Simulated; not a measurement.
Start of a relaxation of ZnO-ML on WSSe (WSSe trigonal-prismatic (1H); facing atoms over hollows or bridges; ZnO-ML a predicted or substrate-bound sheet, here free; layers strained to one cell):

```
CELL_PARAMETERS angstrom
      3.22148     0.00000     0.00000
     -1.61074     2.78989     0.00000
      0.00000     0.00000    24.60000
ATOMIC_POSITIONS crystal
  S  0.66667 0.33333 0.36585
  W  0.33333 0.66666 0.42805
  Se 0.66667 0.33333 0.49797
  Zn 0.33333 0.66666 0.63415
  O  0.00000 0.00000 0.63415
```

Computed with PBE+D3(BJ) (plane waves to 420 eV, PAW). No spin–orbit coupling. Its k-point mesh 12×12×1, Fermi–Dirac width 0.01 eV. A dipole correction is on.

Held fixed: the whole cell; free forces relaxed under 0.012 eV/Å.

Problem. What does it relax into, and how much energy is released?

Solution. The energy falls by 0.021 eV, and the end has space group P3m1, which the start had and the run cannot lower; the largest move of an atom within the cell is 0.209 Å (Zn4).

```
CELL_PARAMETERS angstrom
      3.22148     0.00000     0.00000
     -1.61074     2.78989     0.00000
      0.00000     0.00000    24.60000
ATOMIC_POSITIONS crystal
  S  0.66667 0.33333 0.37075
  W  0.33333 0.66667 0.43348
  Se 0.66667 0.33333 0.50320
  Zn 0.33333 0.66667 0.62563
  O  0.00000 0.00000 0.62709
```
